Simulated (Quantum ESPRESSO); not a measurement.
# One base run on La2Mg3Ag9 (C222, 14 atoms in the cell) and variants with one to three settings moved

```xyz
14
Lattice="2.7849 5.0785 0.0000 -2.7849 5.0785 0.0000 0.0000 0.0000 10.1795" Properties=species:S:1:pos:R:3 pbc="T T T"
La    -1.3924     2.5393    -7.6619
La    -1.3924    -2.5393    -2.5176
Mg     0.0000     0.0000    -5.0898
Mg     0.0000     0.0000     0.0000
Mg    -2.7849     0.0000    -5.0898
Ag    -1.3924     2.5393    -0.5811
Ag    -1.3924    -2.5393    -9.5984
Ag    -1.3924    -2.5393    -5.6457
Ag    -1.3924     2.5393    -4.5339
Ag    -1.3917     0.5692    -2.5515
Ag    -4.1781    -0.5692    -2.5515
Ag    -1.3917    -0.5692    -7.6280
Ag    -4.1781     0.5692    -7.6280
Ag    -2.7849     0.0000     0.0000
```

Base run A: LDA (PZ), GBRV 1.5 ultrasoft (LDA) pseudopotentials (Quantum ESPRESSO), self-consistent single point.

Its settings: ecutwfc = 40 Ry; ecutrho = 320 Ry; occupations = smearing; smearing = methfessel-paxton; degauss = 0.0147 Ry; potentials = {La: la_lda_v1.uspp.F.UPF, Mg: mg_lda_v1.4.uspp.F.UPF, Ag: ag_lda_v1.4.uspp.F.UPF}; K_POINTS = automatic 4 4 2 0 0 0; conv_thr = 1e-09 Ry; mixing_beta = 0.5.

The starting cell comes from a database of computed structures (which also holds hypothetical and non-ambient phases and stackings), without a prior relaxation at this level. In the base run, with a pressure of about -6 GPa the cell is away from its equilibrium volume at this level.

ΔF is the free energy per atom less that of run A. 

| run | change | ΔF (meV/atom) | pressure (GPa) | largest force (eV/Å) | k-points |
|---|---|---|---|---|---|
| A | base | 0.00 | -6.47 | 0.104 | 14 |
| B | lattice scaled by 1.03; ecutwfc: 40 Ry → 24 Ry; ecutrho: 320 Ry → 192 Ry | 1991.2 | -105.95 | 0.270 | 14 |
| C | degauss: 0.0147 Ry → 0.02205 Ry; K_POINTS: automatic 4 4 2 0 0 0 → automatic 5 5 3 0 0 0 | 2.0 | -6.49 | 0.077 | 18 |
| D | ecutrho: 320 Ry → 80 Ry | -13.5 | -6.39 | 0.111 | 14 |
| E | degauss: 0.0147 Ry → 0.011025 Ry | 0.40 | -6.47 | 0.115 | 14 |
| F | smearing: methfessel-paxton → fermi-dirac | -28.7 | -6.37 | 0.082 | 14 |
| G | mixing_beta: 0.5 → 0.05 | 0.00 | -6.47 | 0.105 | 14 |

Run D against A: The free energy goes down by 13.5 meV/atom, the pressure hardly changes (-6.47 to -6.39 GPa) and the largest force goes from 0.104 to 0.111 eV/Å.

Run B against A: The free energy rises by 1.99 eV/atom, the pressure goes from -6.47 to -105.9 GPa and the largest force goes from 0.104 to 0.270 eV/Å. Most of the change in energy and pressure is an artefact of the 24 Ry cutoff, which is too low for these pseudopotentials, and not the response of the crystal to the stretch.
